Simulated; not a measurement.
Results of Hartree–Fock (plane waves, PAW) for cubic perovskite BaHfO₃.

Numerical settings: plane-wave cutoff 460 eV, 6×6×6 k mesh, Fermi–Dirac smearing 0.01 eV, scalar-relativistic PAW data made under PBE.

Computed points:

```tsv
V (Å³/atom)	E − E_lowest (meV/atom)	P (GPa)
14.299	19.66	9.30
14.586	6.69	5.25
15.052	0.00	-0.53
15.428	6.03	-4.55
15.804	20.93	-8.09
```

### Question
Estimate the bulk modulus from the pressures at 14.586 and 15.428 Å³/atom, and compare it with a fit to all energies.

### Answer
B = −V dP/dV. Between V = 14.586 and 15.428 Å³/atom, dP/dV = (-4.55 − (5.25))/(15.428 − 14.586) = -11.6 GPa per Å³/atom; at the midpoint 15.007 Å³/atom this gives B ≈ 175 GPa. The third-order Birch–Murnaghan fit gives V0 = 15.008 Å³/atom, B0 = 174 GPa, B′ = 4.2, which lies within 1 % of that estimate.

Measured, for comparison: equilibrium volume per atom 14.51 Å³/atom (room temperature, not corrected to a static lattice; as tabulated in Zhao et al. (2008), arXiv:0809.3506). Computed less measured: equilibrium volume per atom +3.4 %.

Note: the relaxation could not lower the start's symmetry, so the cell can be a saddle point above a distorted one.

Spin–orbit coupling is not included.

The computed numbers hold no vibrational or temperature effects.
